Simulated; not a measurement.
# SrHfO3, element substitutions

Base system: SrHfO$_{3}$ (space group Imma, No. 74; a = 5.768 Å, b = 8.099 Å, c = 5.785 Å; a cell from a computed database, its experimental status unchecked).

Each row replaces one element on all its sites; cell and atoms are relaxed.

Level of theory: PBEsol, no spin-orbit coupling.

| change | shortest interatomic distance | band gap | density |
|---|---|---|---|
| base | 2.074 Å | 4.00 eV | 7.72 g/cm³ |
| Hf → Zr | 2.088 Å | 3.59 eV | 5.50 g/cm³ |
| Sr → Mg | 2.011 Å | 3.44 eV | 7.18 g/cm³ |
| O → N | 2.117 Å | zero | 6.93 g/cm³ |

SrHfN3 was run spin-polarised and came out ferromagnetic, with 5.66 μB per ten-atom cell; other magnetic orders were not ruled out for it. The three oxides were run without spin polarisation. With Hf present, leaving out spin-orbit coupling can change the band edges. Whether these cells are dynamically stable was not tested. As relaxed here, HfMgO3 and SrHfN3 are hypothetical phases, not in the database extracts checked. For SrZrO3 in this form, whether it has been made was not checked.
